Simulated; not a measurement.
# What uniaxial strain ε_xx = +2.26 % does to CaSi2

Start from CaSi2 (space group P-3m1, No. 164; a = 3.881 Å, c = 4.930 Å). Axes: x lies along a and z along c of the hexagonal cell.

Modification: the cell is stretched by 2.26 % along x with no lateral relaxation; the atoms relax in the strained cell.

Level of theory: plane-wave PAW DFT at the r2SCAN level (unnamed code 500 eV), no spin-orbit coupling. Γ-centred 14×14×10 mesh, Fermi–Dirac width 0.05 eV.

| quantity | base | changed | shift |
|---|---|---|---|
| volume per atom | 21.43 Å³ | 21.92 Å³ | +0.484 Å³ |
| space group | P-3m1 (No. 164) | C2/m (No. 12) | – |
| shortest interatomic distance | 2.394 Å | 2.401 Å | +0.007 Å |
| energy relative to the base (free energy F) | 0 meV/atom | +4.6 meV/atom | +4.6 meV/atom |
| pressure (mean of the normal stresses, compression positive) | 0.0 GPa | -1.7 GPa | -1.7 GPa |
| band gap | zero | zero | – |
| stress (xx, yy, zz, yz, xz, xy; compression positive) (rough) | – | (-2.9, -1.3, -0.8, 0.4, 0.0, 0.0) GPa | – |

Final structure:

```
CELL_PARAMETERS angstrom
      3.96855     0.00000     0.00000
     -1.98427     3.36091     0.00000
      0.00000     0.00000     4.92984
ATOMIC_POSITIONS crystal
  Ca 0.00000 0.00000 0.00000
  Si 0.66744 0.33489 0.58464
  Si 0.33256 0.66511 0.41536
```

Without a gap, meshes like the base's 14×14×10 leave anisotropic stresses uncertain by several tenths of a GPa, and small strain energies with them. Stability against distortions was not tested. The final runs are not spin-polarised.
